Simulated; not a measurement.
**ZrN: response to strain**

Take ZrN in the rock salt structure (space group Fm-3m, No. 225; a = 4.553 Å; relaxed with 0.1 eV smearing) as the base. Axes: x, y, z lie along the cube axes.

Strains are applied to the cell and any free atomic positions relax; under biaxial strain the out-of-plane vector relaxes too.

Computed with PBEsol/PAW, scalar-relativistic without spin-orbit coupling, earlier PAW set.

Notes on the quantities. energy relative to the base: free energy F; pressure: mean of the normal stresses, compression positive.

```csv
variant,energy relative to the base,pressure,volume per atom,space group
base,0 meV/atom,0.0 GPa,11.80 Å³,Fm-3m (No. 225)
"biaxial strain +0.84 %, plane normal [001], relaxed out of plane",+3.3 meV/atom,-3.5 GPa,11.96 Å³,I4/mmm (No. 139)
isotropic strain −4.79 %,+0.240 eV/atom,54.1 GPa,10.18 Å³,Fm-3m (No. 225)
isotropic strain +1.47 %,+18 meV/atom,-10.7 GPa,12.33 Å³,Fm-3m (No. 225)
isotropic strain +2.01 %,+34 meV/atom,?,12.52 Å³,Fm-3m (No. 225)
uniaxial strain ε_xx = +0.51 %,+0.5 meV/atom,-1.3 GPa,11.86 Å³,I4/mmm (No. 139)
uniaxial strain ε_yy = +2.16 %,+9.2 meV/atom,-5.2 GPa,12.05 Å³,I4/mmm (No. 139)
uniaxial strain ε_zz = +4.32 %,+34 meV/atom,-9.4 GPa,12.31 Å³,I4/mmm (No. 139)
tensor shear ε_xz = −0.67 %,+0.8 meV/atom,0.0 GPa,11.80 Å³,Immm (No. 71)
```

Question: Some entries are withheld; estimate them.

Answer: 
- isotropic strain +2.01 %, pressure: -14.1 GPa

No phonon test of stability was made. All final runs are without spin polarisation. An odd electron count without spin: ZrN.
